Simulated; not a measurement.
**V_Cu+Pd_Cu in fcc Cu**

Method: PBE, PAW (plane waves to 420 eV). Set-up: 32-site cell; 6×6×6 shifted k-points; start: the Cu site; Cu 2.57 Å away; no Hubbard U; finite-size errors of tenths of an eV; the relaxation kept the symmetry of the starting site; relaxed from one start, so a lower configuration may exist.

Neighbours after relaxation, in Å: of the emptied site: Pd 2.48, Cu 2.53, Cu 2.53, Cu 2.54, Cu 2.54, Cu 2.54, Cu 2.54, Cu 2.55 (the shell may go on); of the Pd atom: Cu 2.57, Cu 2.57, Cu 2.57, Cu 2.57, Cu 2.60, Cu 2.60, Cu 2.63, Cu 2.63 (the shell may go on).

Formation energies E_f are those of the neutral cell. Chemical conditions: host crystal and elements as references (Δμ(Cu) = 0.00 eV, Δμ(Pd) = 0.00 eV; Pd taken from its element, since no compound that bounds it was computed at this level; only phases computed here count, gases as isolated molecules at 0 K). Reference phases: Cu: fcc Cu, Pd: fcc Pd.

```json
[
 {"charge": "0", "moment (μB)": "not spin-polarised", "point group": "C2v", "largest move off a lattice site (Å)": "0.08", "E_f, host crystal and elements as references (eV)": "0.75"}
]
```

Point groups are those of the whole cell at tolerances of 0.03 and 0.1 Å ("near" where only the looser one holds); none is given for unsettled states.

All states together cost roughly 80 core-minutes.
